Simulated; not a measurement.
Consider MgTe in the zinc blende structure (space group F-43m, No. 216; a = 6.509 Å). Axes: x, y, z lie along the cube axes.

Level of theory: PBE, PAW, 420 eV (no spin-orbit coupling).

Strains are applied to the cell and any free atomic positions relax.

One change was made to it. Results:

The band gap increases by 0.01 eV, from 2.33 eV to 2.34 eV; the valence-band top at Γ (three highest levels, from the VBM) goes from 0.00, 0.00, 0.00 eV to 0.00, -0.01, -0.01 eV; the pressure (mean of the normal stresses, compression positive) grows by 0.17 GPa to 0.16 GPa.

Question: What was done to the base?
A) uniaxial strain ε_zz = −3.00 %
B) uniaxial strain ε_zz = +2.50 %
C) uniaxial strain ε_zz = −0.50 %

Answer: C, uniaxial strain ε_zz = −0.50 %. For comparison, the band gap in the other runs: uniaxial strain ε_zz = +2.50 % gives 2.20 eV; uniaxial strain ε_zz = −3.00 % gives 2.40 eV.

With Te present, leaving out spin-orbit coupling can change the band edges. Whether these cells are dynamically stable was not tested.
